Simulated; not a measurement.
The starting structures come from a database of crystals and need not be the phases stable at ambient conditions.

 Where the default PAW files enter, the runs use the earlier of the program's two default sets.

Data:

```
Hf3N4
1.0
    5.81545     0.00000     0.00000
   -1.93848     5.48286     0.00000
    1.93848     2.74143     4.74829
Hf N
6 8
Direct
  0.12500   0.75000   0.12500
  0.25000   0.62500   0.62500
  0.37500   0.25000   0.37500
  0.75000   0.87500   0.87500
  0.87500   0.12500   0.25000
  0.62500   0.37500   0.75000
  0.50000   0.00000   0.63366
  0.00000   0.86634   0.50000
  0.13366   0.13366   0.86634
  0.86634   0.50000   0.00000
  0.00000   0.36634   0.50000
  0.50000   0.00000   0.13366
  0.36634   0.50000   0.00000
  0.63366   0.63366   0.36634
```

Space group of this cell: I-43d. The cell is taken as given; by r2SCAN its mean pressure is -2.1 GPa.

Computed with r2SCAN (plane waves, PAW).

The current runs along the normal of the first two printed vectors; no spin-orbit coupling. Scaled by the factor s: the length along the current (ions clamped). The meshes follow the cell: 8×8×8 and 6×6 across at s = 0.97, 6×6×6 and 6×6 across at s = 1.00, 6×6×6 and 6×6 across at s = 1.03.

```
s     mean pressure (GPa)  band gap (eV)
----  -------------------  -------------
0.97                  7.3           1.23
1.00                 -2.1           1.38
1.03                 -9.8              ?
```

Question: Take the slope of the band gap against ln s from the two given rows, extrapolate to s = 1.03, and say what the run there gives.

Answer: Slope = (1.23 − 1.38) / ln 0.97 = 4.92 eV. The line gives 1.38 + (4.92) × ln 1.03 = 1.53 eV. The run gives 1.31 eV, 0.22 eV under the line, 148 % of the predicted step.
